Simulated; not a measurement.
**NiSi (space group Pmmn, No. 59; non-magnetic; a cell from a computed database, its experimental status unchecked)**

```cif
data_Ni2Si2
_chemical_formula_sum 'Si2 Ni2'
_space_group_name_H-M_alt 'P 1'
_space_group_IT_number 1
_cell_length_a 2.95776
_cell_length_b 3.26782
_cell_length_c 4.67606
_cell_angle_alpha 90.000
_cell_angle_beta 90.000
_cell_angle_gamma 90.000
loop_
_space_group_symop_operation_xyz
  'x, y, z'
loop_
_atom_site_label
_atom_site_type_symbol
_atom_site_fract_x
_atom_site_fract_y
_atom_site_fract_z
_atom_site_occupancy
Si1 Si 0.00000 0.00000 0.15776 1
Si2 Si 0.50000 0.50000 0.84224 1
Ni1 Ni 0.00000 0.00000 0.65694 1
Ni2 Ni 0.50000 0.50000 0.34306 1
```

Calculations: PBEsol (PAW, spin-orbit coupling left out). Settings: 16×14×10 k-points, 0.05 eV Fermi–Dirac smearing.

The volume per atom is 11.30 Å³ and the density is 6.38 g/cm³. The band gap comes out as zero and the total energy is -3213.779 eV/atom (σ→0; compares only within this code and set-up).

No phonon test of stability was made. Seeded moments were not kept for the base. All final runs are without spin polarisation.
